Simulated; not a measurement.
Nb: response to strain

The parent structure is Nb in the bcc (W type) structure (space group Im-3m, No. 229; a = 3.304 Å; relaxed with 0.1 eV smearing). Axes: x, y, z lie along the cube axes.

Strains are applied to the cell and any free atomic positions relax; under biaxial strain the out-of-plane vector relaxes too.

Method: r2SCAN (PAW; 500 eV plane waves; without spin-orbit coupling).

Candidates:
(a) biaxial strain +1.00 %, plane normal [001], relaxed out of plane
(b) biaxial strain +0.50 %, plane normal [001], relaxed out of plane
(c) biaxial strain +3.00 %, plane normal [001], relaxed out of plane

Notes on the quantities. energy relative to the base: free energy F.

**Question.** Order them by energy relative to the base, lowest first.

**Answer.** (b) biaxial strain +0.50 %, plane normal [001], relaxed out of plane (+0.7 meV/atom), (a) biaxial strain +1.00 %, plane normal [001], relaxed out of plane (+2.6 meV/atom), (c) biaxial strain +3.00 %, plane normal [001], relaxed out of plane (+20 meV/atom)

No phonon test of stability was made. The final runs are not spin-polarised.
